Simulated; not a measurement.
## A computed series for CdI2: response to strain

Take CdI2 in the CdI2 type structure (space group P-3m1, No. 164; layered, stacked along the Cartesian z axis) as the base.

```
CdI2
1.0
    4.24216     0.00000     0.00000
   -2.12108     3.67382     0.00000
    0.00000     0.00000     6.82248
Cd I
1 2
Cartesian
  0.00000   0.00000   0.00000
  0.00000   2.44921   1.73015
  2.12108   1.22461   5.09233
```

Cartesian axes are those of the cell as printed.

Strains are applied to the cell and any free atomic positions relax.

Level of theory: plane-wave PAW DFT at the PBE-D3(BJ) level (unnamed code 420 eV), spin-orbit coupling left out.

Candidates:
(a) uniaxial strain ε_xx = +1.00 %
(b) uniaxial strain ε_xx = +2.50 %
(c) uniaxial strain ε_xx = +2.00 %
(d) uniaxial strain ε_xx = +1.50 %

Before the change:

The smallest direct gap is 2.57 eV.

Question: Order them by smallest direct gap, highest first.

Answer: (a) uniaxial strain ε_xx = +1.00 % (2.52 eV), (d) uniaxial strain ε_xx = +1.50 % (2.49 eV), (c) uniaxial strain ε_xx = +2.00 % (2.46 eV), (b) uniaxial strain ε_xx = +2.50 % (2.44 eV)

With I present, leaving out spin-orbit coupling can change the band edges. Stability against distortions was not tested.
